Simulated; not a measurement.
Band gap of LiF (model structure, F-43m, No. 216, 2 atoms in the cell) at several levels of theory

No measured value is used here.

| level (code) | value (eV) | cell (Å³/atom) |
|---|---|---|
| LDA | 7.96 (direct) | 9.29 |
| PBE | 7.66 (direct) | 10.39 |
| PBE-D3(BJ) | 7.88 (direct) | 9.95 |
| r²SCAN+rVV10 | (withheld) | 9.75 |
| G0W0@PBEsol | 12.68 ± 0.002 (direct) | 9.99 |

Q: Some entries are withheld; supply them.

A: 
- r²SCAN+rVV10, value (eV): 8.65 (direct)

Computed values are for a static lattice.  A ± on a computed value is a rough bar: the spread of its extrapolation, a floor set from checks against published values, or a statistical error. G0W0@PBEsol: a quasiparticle level at a band edge is in doubt. Values are at the level's own equilibrium cell; G0W0@PBEsol at the PBEsol cell. Cutoffs differ between the levels. The program's density-functional and Hartree–Fock values are scalar-relativistic unless marked +SOC, with PAW data made under PBE.

A model structure was made by putting elements into a prototype or built by hand; it is no filed structure, need not be a known phase, and can be a saddle point held by its symmetry.
